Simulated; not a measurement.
Structure of amorphous Si71 on silicon (001) (periodic cell): The first 63 atoms are the crystal; the cell repeats, so the film has two interfaces. The lateral cell is the crystal's; the film's thickness and make-up were set by hand, and it can trade atoms with the crystal's faces. Levels at the Fermi energy are partly filled.

The film was packed at random, melted and quenched on the CHGNet potential while the crystal's atoms were held, annealed with the faces free, and all was then relaxed with DFT. The hot cell started wider than the set density and was brought back towards it in steps. It is the lowest in DFT energy of 4 quenches. It is a model cell: composition and starting density were chosen by hand. No dispersion term was used.

```xyz
134
Lattice="11.6036 0.0000 0.0000 0.0000 11.6036 0.0000 0.0000 0.0000 21.7023" Properties=species:S:1:pos:R:3 pbc="T T T"
Si    11.5417     0.1403     0.1335
Si    11.5521     3.9293     0.1542
Si    11.5689     7.8069     0.3427
Si     3.7818    11.5403     0.2447
Si     3.7827     3.7382     0.0871
Si     3.7963     7.6076     0.1869
Si     7.7478     0.0784     0.2114
Si     7.6304     3.7900     0.3716
Si     7.6975     7.7862     0.4539
Si    11.5934     2.0001     1.5759
Si    11.5745     5.8142     1.6033
Si    11.5878     9.7914     1.5791
Si     3.8088     1.8788     1.5924
Si     3.8427     5.6780     1.5202
Si     3.8593     9.5730     1.5543
Si     7.7702     1.8886     1.7101
Si     7.6742     5.7727     1.6643
Si     7.7316     9.7690     1.6470
Si     1.9052     1.9257     2.9631
Si     1.9370     5.7785     2.9259
Si     1.9349     9.6882     2.9278
Si     5.7745     1.8870     2.9536
Si     5.7329     5.7595     2.9564
Si     5.7838     9.6703     2.9499
Si     9.7142     1.9058     3.0122
Si     9.6480     5.7749     2.9551
Si     9.6842     9.7006     2.9715
Si     1.9448    11.5919     4.3321
Si     1.9905     3.8603     4.2976
Si     1.9316     7.7409     4.2957
Si     5.7944    11.5658     4.3381
Si     5.8274     3.8207     4.3009
Si     5.7829     7.7082     4.2793
Si     9.7266    11.5793     4.3741
Si     9.7225     3.8661     4.3053
Si     9.6842     7.7301     4.2827
Si     0.0463    11.5960     5.7374
Si     0.0665     3.9204     5.6153
Si    11.6020     7.7595     5.6755
Si     3.8758    11.5930     5.6866
Si     3.9188     3.8371     5.6724
Si     3.8810     7.7677     5.6715
Si     7.7643    11.4941     5.6811
Si     7.7899     3.7669     5.6290
Si     7.7347     7.6154     5.6063
Si     0.1317     2.0147     6.9512
Si     0.1181     5.8244     7.0140
Si    11.6004     9.6593     7.1340
Si     4.0093     1.9009     7.0387
Si     3.9157     5.8008     6.9987
Si     3.8151     9.6887     7.0863
Si     7.8810     1.8362     6.9970
Si     7.8411     5.6880     6.9733
Si     7.7188     9.4939     6.9908
Si     2.0632     2.0568     8.3006
Si     2.0310     5.9991     8.3776
Si     1.9116     9.5883     8.4978
Si     5.9951     1.8948     8.3679
Si     5.8841     5.7195     8.3097
Si     5.7873     9.6682     8.3983
Si     9.8570     1.8858     8.3313
Si     9.7934     5.6052     8.3449
Si     9.5958     9.3617     8.4288
Si     1.5436     1.1924    11.6758
Si    11.5818    11.4494    12.9775
Si     9.4764     4.0346    20.6660
Si     9.5848     7.9809    20.8254
Si     5.8571     7.5287    20.7644
Si     1.4928     5.8099    19.0321
Si     9.6818     7.4095     9.7514
Si    11.4492     3.0387    15.1802
Si     6.6959     2.5486    18.6231
Si     5.8088     2.9438    20.7971
Si     7.8670     2.0136    12.6488
Si     6.6898    10.5454    13.2782
Si     3.7380     8.8829    17.9574
Si    11.1522     7.6353    16.5540
Si     8.8455     0.5297    15.4875
Si     3.0552     0.6399    15.6464
Si     1.8971     0.0494    20.5527
Si     4.4987    10.7646    16.7638
Si     6.0263     0.2645    18.3773
Si     7.5819    10.0923    18.1234
Si     5.9993     0.6626    11.8527
Si    10.0084     1.4553    13.6785
Si     3.7031     4.3836    14.5745
Si     9.4989     8.2249    14.9593
Si    11.1005    11.4676    16.5877
Si     6.8683     6.2490    19.0244
Si     1.3132     4.9651    14.4994
Si     4.9863     5.4953    12.8510
Si     2.1979     4.0443     9.7267
Si     4.5004     2.1939    14.5576
Si     9.5709     9.8536    19.3819
Si     7.6718     7.5099    11.0442
Si     9.1299     2.4080    18.9722
Si     6.0028     8.4205    18.6158
Si    10.4878     9.1522    12.9471
Si     1.8342     3.8255    20.4228
Si     9.6056     0.3455    20.4172
Si     1.3861     0.1025     9.5725
Si     1.8607     9.6679    19.2419
Si     2.7905     6.8215    17.2297
Si    10.6809     0.5313    10.0760
Si     1.4916     7.2313    15.3048
Si     7.0588     2.3358    14.8770
Si     8.0209     9.9245    15.7943
Si     1.7836     7.6723    20.5958
Si     7.9837     4.3829    15.8729
Si     5.7681     9.5014    15.1271
Si    11.2132     7.3268    11.5629
Si    10.8685     5.7612    17.9681
Si     6.0606     3.8189     9.7141
Si     4.1682     3.9977    11.0962
Si    10.0179     3.7301    16.9740
Si     7.9549     6.3828    14.5237
Si     0.3602     3.3724    11.0314
Si     9.9607     3.7063     9.7347
Si     0.2897     5.2932    12.4061
Si     8.0198     3.7844    11.1010
Si     5.7225     0.5222    20.7679
Si     6.3206     4.5863    17.4761
Si    11.4203     9.5622    17.9495
Si     5.9471     7.6715     9.5528
Si     6.5201    11.5659     9.6397
Si     8.3628     9.5307    11.9844
Si     4.5895     5.6653    16.3028
Si     7.3709     5.6090    12.3882
Si     1.1767    10.9023    14.9559
Si     8.7601    10.8347    10.0537
Si     5.6633     7.1246    14.7263
Si     3.9537     1.8739    12.2562
Si     1.0891     1.5706    16.5700
Si     9.1942     6.0943    19.5640
```

These are PBE, scalar-relativistic without spin-orbit coupling (plane waves to 420 eV, PAW) values and carry that method's errors. Sampling: a 2×2×1 Γ-centred mesh; Fermi-Dirac width 0.05 eV; no spin polarisation. On the 2D mesh stress components reach 1.7 GPa and force components 0.34 eV/Å. The crystal spans z = 0.1 to 8.5 Å (c = 21.7 Å).

The quench (nominally 210 K/ps over its main leg) was far faster than any real one, so the model tends to hold more defects than a real film. A cell of this size samples the disorder only roughly.

log10 of the states by slice (weights in the atoms' Voronoi cells, binned by the atoms' height, so slices without atoms are blank; states per eV and 1 Å slice, plus 0.01; Gaussian width 0.15 eV), x = z in Å, y = E - EF in eV:

```
|9987880998788889878887|
|8876880888688888878877|
|8876880888688878868877|
|7765770777577878767776|
|6654660677577767756674|
|5543550677666767635563|
|6544560678666767645674|
|6654660677677668656675|
|8876770787687778768787|
|8876880888688888878888|
|9887880888688889979888|
|9987990998789889989888|
|9987990999788889979888|
|9987990999788889979888|
|9998990999788889979988|
|9998990999798889979988|
|9998990999798889979988|
|9998990999788889979988|
|9987990999788889879888|
|9987990999688889878887|
|9997990999688888878887|
|9997990998688888878888|
|9987990998688878878877|
|8886880888688778868777|
|8876880888678778867777|
|7765770777677778767766|
|7765770777677777767767|
|8876770787677778867777|
|8776770887677778867777|
|8876770887677778867776|
|8876880888677778867777|
```
Scale: ten equal steps from -2.000 (start of '0') to 0.8539 (end of '9'), in the order '0123456789'; x runs from 0.493 to 21.2, y from -6.00 (bottom) to 1.50 (top).

The cell's highest filled and lowest empty level lie 0.1 eV apart, much less than the gap of crystalline silicon, so interface or film states lie in that gap; no band offsets are read from this model.
